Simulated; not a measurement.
Start of a relaxation of (Ru,Ir) alloy cell IrRu7 (hexagonal close-packed start), prepared with a machine-learned potential:

```xyz
16
Lattice="-0.0004 -4.7413 -4.3220 0.0004 4.7413 -4.3220 5.4747 0.0004 4.3220" Properties=species:S:1:pos:R:3 pbc="T T T"
Ru     1.3705    -0.7868    -3.2415
Ru     5.4728     1.5853     1.0805
Ir     5.4826    -3.1558     1.0805
Ir     4.1123    -0.7980     1.0805
Ru     2.7249     1.5785    -3.2415
Ru     2.7389    -3.1604    -3.2415
Ru     1.3808     3.9500    -3.2415
Ru     4.0972    -0.7888    -3.2415
Ru     2.7261    -1.5876    -1.1065
Ru     1.3799     0.7830    -1.1035
Ru     1.3799     0.7830    -5.3796
Ru     0.0088     3.1672    -5.3532
Ru     4.0941     0.7978    -1.0819
Ru     4.0937    -3.9435    -1.0791
Ru     2.7265     3.1537    -1.0546
Ru     0.0084    -1.5741    -5.4519
```

All values below come from r2SCAN (plane waves to 500 eV, PAW). Spin–orbit coupling is left out; the runs are not spin-polarised. Its k-point mesh 6×6×6, Fermi–Dirac width 0.05 eV.

Held fixed: nothing of the cell; free forces relaxed under 0.03 eV/Å.

Q: What does it relax into, and how much energy is released?

A: The energy falls by 0.272 eV, and the end has space group Cm, which the start had and the run cannot lower.

```xyz
16
Lattice="-0.0004 -4.6906 -4.2749 0.0004 4.6906 -4.2749 5.4163 0.0005 4.2749" Properties=species:S:1:pos:R:3 pbc="T T T"
Ru     1.3624    -0.7783    -3.2061
Ru     5.4202     1.5698     1.0687
Ir     5.4188    -3.1310     1.0687
Ir     4.0582    -0.7757     1.0687
Ru     2.7009     1.5593    -3.2061
Ru     2.7108    -3.1235    -3.2061
Ru     1.3504     3.9046    -3.2061
Ru     4.0595    -0.7849    -3.2061
Ru     2.7030    -1.5644    -1.0763
Ru     1.3594     0.7813    -1.0765
Ru     1.3594     0.7813    -5.3358
Ru     0.0044     3.1275    -5.3314
Ru     4.0578     0.7829    -1.0671
Ru     4.0574    -3.9076    -1.0704
Ru     2.7035     3.1261    -1.0611
Ru     0.0039    -1.5631    -5.3557
```
